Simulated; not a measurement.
# ZnSiP2 under a change: uniaxial strain ε_zz = +1.50 %

The reference is ZnSiP2 in the chalcopyrite structure (space group I-42d, No. 122; a = 5.3531 Å, c = 10.4452 Å). Axes: x, y, z lie along a, b, c of the conventional cell.

It is then changed as follows: the cell is stretched by 1.50 % along z with no lateral relaxation; the atoms relax in the strained cell.

Level of theory: PBEsol, scalar-relativistic without spin-orbit coupling. Settings: 9×9×9 k-points, 0.05 eV Fermi–Dirac smearing.

- Volume per atom = 18.99 Å³ (base 18.71 Å³)
- Space group = I-42d (No. 122) (base I-42d (No. 122))
- Shortest interatomic distance = 2.266 Å (base 2.255 Å)
- Energy relative to the base (free energy F) = +1.8 meV/atom
- Pressure (mean of the normal stresses, compression positive) = -1.35 GPa (base 0.00 GPa)
- Band gap = 1.28 eV (base 1.16 eV)
- Electron mass = 0.65 mₑ along x, 0.25 mₑ across (off the special points) (base 1.4 mₑ along c, 0.25 mₑ across (at Γ))
- Hole mass = 0.16 mₑ along z, 0.39 mₑ across (at Γ) (base 0.16 mₑ along c, 0.37 mₑ across (at Γ))
- Valence-band top at Γ (three highest levels, from the VBM) = 0.00, -0.05, -0.05 eV (base 0.00, -0.12, -0.12 eV)
- Stress (xx, yy, zz, yz, xz, xy; compression positive) = (-0.97, -0.97, -2.10, 0.00, 0.00, 0.00) GPa

Masses are band curvatures over ±0.01 Å⁻¹ around the edge. Gaps are Kohn–Sham eigenvalue differences; semilocal functionals usually give less than the measured gap. No phonon test of stability was made.
